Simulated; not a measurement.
## A computed series for ferromagnetic P4/mmm SrVHO2: response to strain

Base system: SrVHO$_{2}$ (space group P4/mmm, No. 123; a = 3.9358 Å, c = 3.7189 Å; ferromagnetic; the structure of the known oxyhydride SrVO$_{2}$H, which is antiferromagnetic in reality, an order that this cell with one V atom can't hold). Axes: x, y, z lie along a, b, c of the conventional cell.

Strains are applied to the cell and any free atomic positions relax; under stress the whole cell relaxes.

All numbers come from plane-wave PAW DFT at the PBE level (unnamed code 420 eV), no SOC.

Notes on the quantities. energy relative to the base: free energy F.

| variant | energy relative to the base | shortest interatomic distance | largest site moment |
|---|---|---|---|
| base | 0 meV/atom | 1.859 Å | 1.28 μB |
| isotropic strain +1.20 % | +5.5 meV/atom | 1.882 Å | 1.35 μB |
| uniaxial stress, 0.5 GPa compression along z | 0.0 meV/atom | 1.854 Å | 1.27 μB |
| tensor shear ε_xy = −3.47 % | +18 meV/atom | 1.859 Å | 1.28 μB |

The magnetic state is the one reached from the starting moments; the real material's order can differ, and small cells can't hold many antiferromagnetic ones. Without a gap, meshes like the base's 12×12×13 leave anisotropic stresses uncertain by several tenths of a GPa, and small strain energies with them. Beyond what the load breaks, stability against distortions was not tested. No Hubbard U is applied, and correlation can decide whether such a compound is a metal.
